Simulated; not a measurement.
**Element substitutions in BeSe**

Start from BeSe in the zinc blende structure (space group F-43m, No. 216; a = 5.1288 Å).

Each row replaces one element on all its sites; cell and atoms are relaxed.

Method: PBEsol (PAW; 420 eV plane waves; no spin-orbit coupling).

| change | shortest interatomic distance | band gap | density |
|---|---|---|---|
| base | 2.221 Å | 2.47 eV | 4.33 g/cm³ |
| Se → Pd | 2.133 Å | zero | … |
| Be → Eu | 2.894 Å | … | … |
| Se → Ge | 2.250 Å | zero | 3.87 g/cm³ |
| Be → Ca | 2.815 Å | … | 2.88 g/cm³ |

Question: Complete the table.

Answer: 
- Se → Pd, density: 6.42 g/cm³
- Be → Eu, band gap: 0.27 eV
- Be → Eu, density: 5.14 g/cm³
- Be → Ca, band gap: 3.13 eV

Other magnetic orders, which the real material may have, were not ruled out. The state of the 4f shell was not checked for lower solutions. Whether these cells are dynamically stable was not tested. As relaxed here, BePd, EuSe and BeGe are hypothetical phases, not in the database extracts checked. For CaSe in this form, whether it has been made was not checked. EuSe was run spin-polarised and ferromagnetic, with about 7 μB per Eu; the other runs are not spin-polarised. This is not the structure that CaSe has at room temperature and ambient pressure. A zero or small gap of EuSe can be the functional's error rather than a property of the material.
